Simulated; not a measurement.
The parent structure is TaC in the rock salt structure (space group Fm-3m, No. 225; a = 4.4759 Å).

The other end (x = 1) is TaSi in the rock salt structure (space group Fm-3m, No. 225; a hypothetical phase, not in the database extracts checked): 17.07 Å³/atom, gap zero; this end may not be an ambient phase.

Computed with PBE, spin-orbit coupling left out.

Base values:

```
Item                Value
---------------  --------
Volume per atom  11.21 Å³
```

Perturbation: a fraction x = 0.5 of the C sites is given to Si, ordered in a cell of 8 atoms (starting symmetry C2/m) and fully relaxed.

Tabulated Pauling electronegativity and covalent radius: C 2.55, 0.76 Å; Si 1.90, 1.11 Å.

Starting cell:

```xyz
8
Lattice="0.0000 -2.4181 -2.4181 -2.4181 -2.4181 4.8362 -4.8362 2.4181 -2.4181" Properties=species:S:1:pos:R:3 pbc="T T T"
Si     0.0000     0.0000     0.0000
C     -2.4181     0.0000    -2.4181
C     -2.4181    -2.4181     0.0000
Si    -4.8362     0.0000     0.0000
Ta    -4.8362    -2.4181     0.0000
Ta    -2.4181    -2.4181     2.4181
Ta    -4.8362     0.0000    -2.4181
Ta    -2.4181     0.0000     0.0000
```

How does this affect the mean first-shell distances and volume per atom?

The mean first-shell distances comes out as C–Ta 2.264 Å (end compound 2.238 Å), Si–Ta 2.639 Å (end compound 2.575 Å); each Si also gains two Si neighbours at 2.485 Å, closer than any Ta, so the rock salt coordination is lost; the volume per atom increases by 2.49 Å³, from 11.21 Å³ to 13.70 Å³.

Each cell is one ordered arrangement of few atoms, which overstates ordering effects compared with a random alloy. No phonon test of stability was made. The final runs are not spin-polarised. An odd electron count without spin: TaC and TaSi. Under x(Si) = 0.5, 8 atoms, C2/m the cell changed shape so far that it is another structure.
